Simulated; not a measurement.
Functionals compared on the (110) surface of TiAl3 in its 1x1 cell (cut with top plane Al + Ti, bottom plane 2 Al), outermost plane spacing 1.36 Å in the ideal cut, in the program (plane waves, PAW). The structure was relaxed with PBE; the other rows are single points on it, each with its references at the same level. Cutoff 420 eV (500 eV for r2SCAN). The surface energy is the mean of two unlike faces.

Set-up: 16 atoms, Al12Ti4, 9.5 Å thick at the start (thin: gaps and levels are the slab's own); mesh 8x8x1; 0.1 eV smearing; dipole correction on; all atoms relaxed; start symmetry kept, larger cells not searched; no spin, no spin-orbit, no U. These notes are the PBE run's.

| functional | surface energy (J/m²) | work function of the top face (eV) | rough cost of the single point |
|---|---|---|---|
| PBE | 1.78 | 4.06 | – |
| LDA | 2.03 | 4.27 | very roughly 30 core-seconds |
| PBEsol | 1.98 | 4.11 | roughly 30 core-seconds |
| RPBE | 1.65 | 3.96 | around 30 core-seconds (rough) |
| r2SCAN | 1.93 | 4.13 | around 80 core-seconds (rough) |

The program is an electronic-structure code.
